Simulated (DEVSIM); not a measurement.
# In0.49Ga0.51P n-p junction from an implanted or diffused profile

Device: In0.49Ga0.51P n-p junction from an implanted or diffused profile, at 350 K.

```
layer (left to right)       material  thickness (μm)  Na (cm⁻³)  τn (s)  τp (s)
---------------------  -------------  --------------  ---------  ------  ------
1                      In0.49Ga0.51P            3.30     3.7e15  3.5e-9  3.5e-9
```

Added donor profile: 1.5e17 cm⁻³ × exp(−(x − 0.034 μm)²/(2·(0.03 μm)²)). Left contact: ohmic. Right contact: ohmic. Voltage is applied to the left contact. Recombination: SRH at mid-gap. Mobility is constant in doping.

This is a model device: material constants are rounded textbook-type values typed into the input, and sizes, dopings and lifetimes were drawn at random. Values at 300 K; Nc and Nv go as T^1.5, mobilities as T to minus their exponent, the gap by Varshni's rule with the affinity fixed.

```tsv
parameter	In0.49Ga0.51P
gap (eV)	1.89
affinity (eV)	4
permittivity	11.8
Nc (cm⁻³)	9e17
Nv (cm⁻³)	1.3e19
μn (cm²/Vs)	1500
μp (cm²/Vs)	80
T exponent of μn	1.66
T exponent of μp	2
Varshni α (eV/K)	0.0005
Varshni β (K)	250
```

Simulated with DEVSIM: 1D drift-diffusion, Boltzmann statistics, complete ionisation; no tunnelling, impact ionisation, image-force lowering or self-heating.

| Item | Result |
|---|---|
| Potential step across the device at zero bias | 1.535 V |
| Dark forward voltage at 1 A/cm² | 1.307 V |
| Dark forward voltage at 100 A/cm² | 1.526 V |

Small-signal capacitance in reverse bias (quasi-static):

```tsv
V (V)	C (nF/cm²)
0.2	13.1
0.5	12.0
1	10.7
1.5	9.66
2	8.88
3	7.70
```

Dark forward current:

```tsv
V (V)	J (A/cm²)
-0.05	-1.7e-11
-0.20	-3.4e-10
-0.35	-4.4e-9
-0.50	-5.8e-8
-0.65	-7.6e-7
-0.80	-1.0e-5
-0.95	-0.00015
-1.10	-0.0033
-1.25	-0.18
-1.40	-12
-1.55	-140
-1.70	-530
-1.85	-1300
-2.00	-2300
```
